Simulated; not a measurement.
## A computed series for Bi2Se3: stacking variants

Base system: Bi2Se3 in the Bi2Te3 type structure (space group R-3m, No. 166; a = 4.0815 Å, c = 27.6641 Å (hexagonal axes)).

Each stacking is fully relaxed; a/√3 is a third of the long diagonal of a hexagonal layer's cell, and shifts in brackets are in units of the in-plane vectors.

Levels (PAW, earlier PAW set): PBEsol-D3(BJ) (420 eV, no SOC); r2SCAN (500 eV, scalar-relativistic without spin-orbit coupling); HSE06 (420 eV, no spin-orbit coupling).

Band gaps by level, all at the geometries relaxed with PBEsol-D3(BJ):

| case | PBEsol-D3(BJ) | r2SCAN | HSE06 |
|---|---|---|---|
| base | zero | 0.30 eV | 0.43 eV |
| one layer a cell, next layer shifted by a/√3 the opposite way to the base (facing Se atoms directly above each other), start R-3m | 0.40 eV | 0.76 eV | 0.91 eV |
| one layer a cell, next layer not shifted, start P-3m1 | 0.11 eV | 0.47 eV | 0.60 eV |

Single points use the geometry relaxed with PBEsol-D3(BJ). HSE06 gaps are upper bounds (no full band path). With Bi present, leaving out spin-orbit coupling can change the band edges. Stability against distortions was not tested. The final runs are not spin-polarised. Gaps under 0.05 eV, about the width of the smearing, are given as zero. A zero or small gap of Bi2Se3 can be the functional's error rather than a property of the material.
